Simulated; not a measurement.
# Effect of uniaxial strain ε_zz = −2.81 % on Ge2Sb2Te5

Base system: Ge$_{2}$Sb$_{2}$Te$_{5}$ (space group P-3m1, No. 164; a = 4.213 Å, c = 17.689 Å) in the Petrov stacking, Te–Ge–Te–Sb–Te–Sb–Te–Ge–Te, with Ge in the outer cation layers next to the van der Waals gap. The Kooi–De Hosson stacking, with Sb in those layers, is a different structure and can differ in its gap. Axes: x lies along a and z along c of the hexagonal cell.

One thing is altered: the cell is compressed by 2.81 % along z with no lateral relaxation; the atoms relax in the strained cell.

Calculations: r2SCAN+rVV10 (PAW; 500 eV plane waves; spin-orbit coupling left out). Settings: 13×13×3 k-points, 0.05 eV Fermi–Dirac smearing.

```json
[
 {"quantity": "volume per atom", "base": "30.22 Å³", "changed": "29.37 Å³", "shift": "-0.85 Å³"},
 {"quantity": "shortest interatomic distance", "base": "2.808 Å", "changed": "2.803 Å", "shift": "-0.005 Å"},
 {"quantity": "energy relative to the base (free energy F)", "base": "0 meV/atom", "changed": "+2.9 meV/atom", "shift": "+2.9 meV/atom"},
 {"quantity": "pressure (mean of the normal stresses, compression positive)", "base": "0.0 GPa", "changed": "0.8 GPa", "shift": "+0.8 GPa"},
 {"quantity": "band gap", "base": "zero", "changed": "zero", "shift": "–"},
 {"quantity": "largest internal atomic displacement", "base": "–", "changed": "0.075 Å", "shift": "–"},
 {"quantity": "stress (xx, yy, zz, yz, xz, xy; compression positive) (rough)", "base": "–", "changed": "(0.7, 0.7, 1.2, 0.0, 0.0, 0.0) GPa", "shift": "–"}
]
```

Cost of the whole job for the changed cell (relaxation, final SCF and bands): about 9 core-minutes (a rough figure).

Without a gap, meshes like the base's 13×13×3 leave anisotropic stresses uncertain by several tenths of a GPa, and small strain energies with them. With Sb and Te present, leaving out spin-orbit coupling can change the band edges. Stability against distortions was not tested. All final runs are without spin polarisation. The zero or small gap of Ge2Sb2Te5 can change with the level of theory.
